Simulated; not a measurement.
```xyz
32
Lattice="6.2515 -0.0189 -0.0179 -3.1421 5.4066 0.0188 -0.0290 0.0184 10.1107" Properties=species:S:1:pos:R:3 pbc="T T T"
Al     0.0145     1.7757    -0.0088
Si     0.0196     1.7605     5.0936
Al    -1.6125     4.5493    -0.0562
Si    -1.6473     4.5412     5.0866
Al     3.0839     1.7864    -0.0828
Al     3.1051     1.8070     5.0570
Si     1.5585     4.4771    -0.0534
Si     1.5898     4.4905     5.0938
Si     1.5426     0.9212     2.5326
Si     1.5730     0.9020     7.6027
Al    -0.0125     3.5997     2.3849
Al    -0.0336     3.6106     7.6536
Al     4.6968     0.8831     2.5128
Al     4.6701     0.8866     7.6083
Si     3.0957     3.5934     2.5057
Si     3.1054     3.5852     7.5980
N      0.0431     1.7464     1.9889
N      0.0216     1.7845     6.8739
N     -1.6613     4.5584     1.9996
C     -1.6538     4.5403     6.9182
C      3.0698     1.8190     1.9633
C      3.0675     1.8340     6.9969
N      1.6297     4.4838     1.8785
N      1.5776     4.4717     6.8736
C      1.4844     0.8733     4.3943
C      1.4901     0.9283     9.3852
N     -0.0079     3.6066     4.4849
C     -0.0053     3.6598     9.6278
N      4.7528     0.8396     4.5051
N      4.6666     0.8179     9.5385
C      3.0833     3.6774     4.3695
C      3.0079     3.6686     9.4296
```

The mixing enthalpy is taken against the end members in the wurtzite type (which need not be the stable form of CSi), relaxed in the same cell and mesh.

Methods: PBE (plane waves to 420 eV, PAW); HSE06 (plane waves to 420 eV, PAW). Geometries and values that name no level are of the first. No spin–orbit coupling; PBE gaps are too small against experiment. Its k-point mesh 4×4×2, Fermi–Dirac width 0.01 eV. HSE06 ran on meshes of its own (3×3×2); its edges and gaps are taken over the mesh and over extra points off it, mostly where PBE has its edges.

**Question.** Give the composition and order of this alloy cell, and its volume, bond lengths, mixing enthalpy and gap.

**Answer.** A 32-atom cell of (Al,Si)(N,C) started in the wurtzite structure, site fractions Al 0.500, Si 0.500, N 0.500, C 0.500, short-range order -0.17 among the nearest mixed sites of the first mixed sublattice (0 is random, a negative value favours unlike neighbours), space group P1 at the end.
The volume per atom is 10.66 Å³. The Al–N bonds (within 1.22 times the sum of covalent radii) is 1.967 Å on average, from 1.887 to 2.100 (17). The C–Si bonds (within 1.22 times the sum of covalent radii) is 1.850 Å on average, from 1.785 to 1.905 (17). The Al–C bonds (within 1.22 times the sum of covalent radii) is 1.950 Å on average, from 1.878 to 2.046 (15), the N–Si bonds (within 1.22 times the sum of covalent radii) is 1.867 Å on average, from 1.780 to 1.981 (15) and the mixing enthalpy per site of the first mixed sublattice is 385 meV. The departure of the mean lattice parameter from Vegard's line is +0.3 % and the PBE gap over the mesh and listed points off it is 0.87 eV. The HSE06 gap (3×3×2 mesh) is 1.86 eV.
